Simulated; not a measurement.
The starting structures come from a database of crystals and need not be the phases stable at ambient conditions.

 Where the default PAW files enter, the runs use the earlier of the program's two default sets.

By LDA and PBEsol, the system below comes out a metal.

Consider the following.

```yaml
crystal:
  lattice:
    - [5.50679, 0.00000, 0.00000]
    - [-2.75340, 4.76902, 0.00000]
    - [0.00000, 0.00000, 4.27269]
  atoms:
    - { symbol: Cu, position: [0.15577, 0.31154, 0.75000] }
    - { symbol: Cu, position: [0.84423, 0.68846, 0.25000] }
    - { symbol: Cu, position: [0.84423, 0.15577, 0.25000] }
    - { symbol: Cu, position: [0.15577, 0.84423, 0.75000] }
    - { symbol: Cu, position: [0.68846, 0.84423, 0.75000] }
    - { symbol: Cu, position: [0.31154, 0.15577, 0.25000] }
    - { symbol: Sn, position: [0.33333, 0.66667, 0.25000] }
    - { symbol: Sn, position: [0.66667, 0.33333, 0.75000] }
```

Space group of this cell: P6_3/mmc. The cell is taken as given; by PBEsol its mean pressure is -1.9 GPa.

The current runs along the normal of the first two printed vectors, the (001) plane. All runs by the program, plane waves and PAW, without spin-orbit coupling; the base is PBEsol.

| run | mean pressure (GPa) | G/A, both spins (10¹⁵ S/m²) |
|---|---|---|
| base | -1.9 | 0.73 |
| all lengths scaled by 0.98 | 6.9 | … |
| all lengths scaled by 1.02 | -8.1 | 0.70 |
| lda in place of pbesol | -6.5 | 0.73 |
| lengths across the current scaled by 0.98, ions clamped | 3.6 | 0.75 |
| lengths across the current scaled by 1.02, ions clamped | -6.1 | 0.70 |
| lengths along the current scaled by 0.97, ions clamped | 2.5 | 0.73 |
| lengths along the current scaled by 1.03, ions clamped | -5.3 | 0.72 |

Some entries are withheld; supply them.


- all lengths scaled by 0.98, G/A, both spins (10¹⁵ S/m²): 0.76
